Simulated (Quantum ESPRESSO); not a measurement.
# Short convergence ladders for CsPbI₃ (P4mm, 5 atoms in the cell)

```
CsPbI3
1.0
    6.25855     0.00000     0.00000
    0.00000     6.25855     0.00000
    0.00000     0.00000     6.25855
Cs Pb I
1 1 3
Direct
  0.00000   0.00000   0.00799
  0.50000   0.50000   0.50000
  0.50000   0.00000   0.50000
  0.00000   0.50000   0.50000
  0.50000   0.50000   0.00000
```

Base method: PBE, PseudoDojo standard norm-conserving (PBE) pseudopotentials (plane waves; Quantum ESPRESSO).

Base settings: ecutwfc = 70 Ry; occupations = smearing; smearing = fd; degauss = 0.000734986 Ry; potentials = {Cs: Cs.upf, Pb: Pb.upf, I: I.upf}; K_POINTS = automatic 2 2 2 0 0 0; conv_thr = 1e-10 Ry; mixing_beta = 0.5.

The count of work is k-points × plane waves × bands × iterations; it is no time. Core times come from one kind of shared machine, to one figure; runs under 30 s give none.

**Shifted k-point meshes**

Only quantities that move along the ladder and can be compared are tabulated.

| K_POINTS | free energy less the last step's (meV/atom) | pressure (GPa) | largest difference of a force vector from the last step's (eV/Å) | count of work / last | core time / last (rough) |
|---|---|---|---|---|---|
| automatic 1 1 1 1 1 1 | 1621.97 | 9.67 | 0.017 | 0.025 | – |
| automatic 3 3 3 1 1 1 | 33.49 | 1.41 | 0.001 | 0.14 | 0.3 |
| automatic 5 5 5 1 1 1 | 3.21 | 1.12 | 0.000 | 0.45 | 0.6 |
| automatic 8 8 8 1 1 1 | 0.00 | 1.06 | 0.000 | 1.0 | 1 |

Coarsest K_POINTS that holds the free energy within 5 meV/atom: not settled: the last two steps still differ by 3.2 meV/atom, over half the tolerance, so the ladder does not show it.

Coarsest K_POINTS that holds the pressure within 1 GPa of the last step, with all finer ones: automatic 3 3 3 1 1 1, at 0.14 of the last step's count of work and about 0.3 of the last step's time; the step before is off by 8.6 GPa.

Coarsest K_POINTS that holds the forces within 0.01 eV/Å of the last step, with all finer ones: automatic 3 3 3 1 1 1, at 0.14 of the last step's count of work and about 0.3 of the last step's time; the step before is off by 0.017 eV/Å.

**The SCF threshold**

The mesh stays at the base's, so the ladder's end is converged at best in this setting alone.

Only quantities that move along the ladder and can be compared are tabulated; the gap is left out on so coarse a mesh.

| conv_thr | free energy less the last step's (meV/atom) | pressure (GPa) | largest difference of a force vector from the last step's (eV/Å) | count of work / last | core time / last (rough) |
|---|---|---|---|---|---|
| 0.0073 Ry | 2.39 | 2.47 | 0.023 | 0.15 | – |
| 7.3e-05 Ry | 0.13 | 2.18 | 0.008 | 0.31 | 0.5 |
| 7.3e-07 Ry | 0.00 | 2.31 | 0.000 | 0.54 | 0.6 |
| 1e-10 Ry | 0.00 | 2.31 | 0.000 | 0.77 | 0.8 |
| 7.3e-14 Ry | 0.00 | 2.31 | 0.000 | 1.0 | 1 |

Coarsest conv_thr that holds the free energy within 2 meV/atom of the last step, with all finer ones: 7.3e-05 Ry, at 0.31 of the last step's count of work; the step before is off by 2.4 meV/atom.

Coarsest conv_thr that holds the pressure within 0.05 GPa of the last step, with all finer ones: 7.3e-07 Ry; the step before is off by 0.13 GPa.

Coarsest conv_thr that holds the forces within 0.01 eV/Å of the last step, with all finer ones: 7.3e-05 Ry, at 0.31 of the last step's count of work; the step before is off by 0.023 eV/Å.

On the base run: the starting cell has typed, rounded lattice constants, without a prior relaxation at this level. Its lattice was rescaled by up to half a per cent. One atom was moved a little off its site on purpose.
